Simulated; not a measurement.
**KNbO3, alloy series**

Take KNbO3 in the cubic perovskite structure (space group Pm-3m, No. 221; a = 4.027 Å) as the base.

The other end (x = 1) is KNbSe3 in the cubic perovskite structure (space group Pm-3m, No. 221; a hypothetical phase, not in the database extracts checked): 26.90 Å³/atom, gap zero; this end may not be an ambient phase.

Se replaces a fraction x of O; each row is one arrangement (x, atoms in the cell, starting space group or random), fully relaxed.

Method: PBE (PAW, no spin-orbit coupling), earlier PAW set.

Candidates:
(a) x(Se) = 0.167, 10 atoms, Pmmm
(b) x(Se) = 0.333, 10 atoms, Pmm2
(c) x(Se) = 0.167, 10 atoms, P4/mmm
(d) x(Se) = 0.333, 10 atoms, Amm2

For the base:

* **Band gap**: 1.53 eV

Order them by band gap, highest first.

(d) x(Se) = 0.333, 10 atoms, Amm2 (1.12 eV), (b) x(Se) = 0.333, 10 atoms, Pmm2 (0.65 eV), (c) x(Se) = 0.167, 10 atoms, P4/mmm (0.48 eV), (a) x(Se) = 0.167, 10 atoms, Pmmm (0.34 eV)

Each cell is one ordered arrangement of few atoms, which overstates ordering effects compared with a random alloy. No phonon test of stability was made. The final runs are not spin-polarised. Many cubic perovskites are stable only at high temperature; tilts and polar distortions were not tested. KNbSe3 has a high density of states at the Fermi level and may be magnetic at this level. Under x(Se) = 0.167, 10 atoms, Pmmm, x(Se) = 0.333, 10 atoms, Pmm2 and x(Se) = 0.167, 10 atoms, P4/mmm and more the cell changed shape so far that it is another structure. This is not the structure that KNbO3 has at room temperature and ambient pressure.
